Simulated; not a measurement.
Density of states at the Fermi level (states/eV per atom)

Cell A: Ti (hcp, P6₃/mmc), 2 atoms in the cell; spin state with PBE: run without spin, k-point mesh 24×24×14 on the run's own vectors. Conventional cell: a = 2.939 Å, b = 2.939 Å, c = 4.656 Å, α = 90.00°, β = 90.00°, γ = 120.00°.

Cell B: V (bcc, Im-3m), 1 atom in the cell; spin state with PBE: no moments, k-point mesh 28×28×28 on the run's own vectors. Conventional cell: a = b = c = 2.999 Å, α = β = γ = 90.00°.

Cell C: Cr (bcc, Im-3m), 1 atom in the cell; spin state with PBE: no moments (also with r2SCAN; a one-atom cell can't hold chromium's antiferromagnetic order, so this is the non-magnetic state and not the ground state), k-point mesh 30×30×30 on the run's own vectors. Conventional cell: a = b = c = 2.8485 Å, α = β = γ = 90.00°.

All numbers come from an electronic-structure code, plane waves with PAW, the program's default PAW set, cutoff 420 eV, 500 eV for r2SCAN. The structures are at rest with PBE; other levels are single points on them. Neutral cells; Fermi-Dirac smearing of at most 0.10 eV in the solids, energies taken to zero width. The lattices are those relaxed with PBE, so at other levels the solids can be strained, which adds to the spread. A dispersion term ran beside these levels; it doesn't touch the electrons. Both spins, broadened by a Gaussian of 0.2 eV on the run's mesh.

| system | PBE | r2SCAN |
|---|---|---|
| A | 1.2 | [?] |
| B | 1.7 | 1.7 |
| C | 0.72 | [?] |

Question: Complete the blanks.

Answer: 
- A, r2SCAN: 0.99
- C, r2SCAN: 0.63
